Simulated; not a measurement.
Start from a 28-atom supercell of C in the graphite type structure (space group P6_3/mmc, No. 194; a = 2.4581 Å, c = 6.5649 Å; layered, stacked along the Cartesian z axis) at its relaxed geometry.

Level of theory: PBEsol-D3(BJ), scalar-relativistic without spin-orbit coupling, earlier PAW set.

One neutral defect a cell, atoms relaxed at fixed cell. All runs are without spin polarisation, so any magnetic moment on a defect's dangling bonds is left out.

One change was made to it. Results:

The pressure goes from zero to -4.7 GPa; the largest displacement of a host atom from its site in the perfect cell is 0.24 Å.

Which change produced these results?
A. C vacancy
B. C interstitial (started 1.75 Å from the nearest host atom)
C. S on a C site

A, C vacancy. For comparison, the pressure in the other runs: S on a C site gives 7.1 GPa; C interstitial (started 1.75 Å from the nearest host atom) gives 3.9 GPa.

In so small a cell the defect repeats every few ångströms: this is an ordered compound, not a dilute defect. Gaps under 0.05 eV, about the width of the smearing, are given as zero.
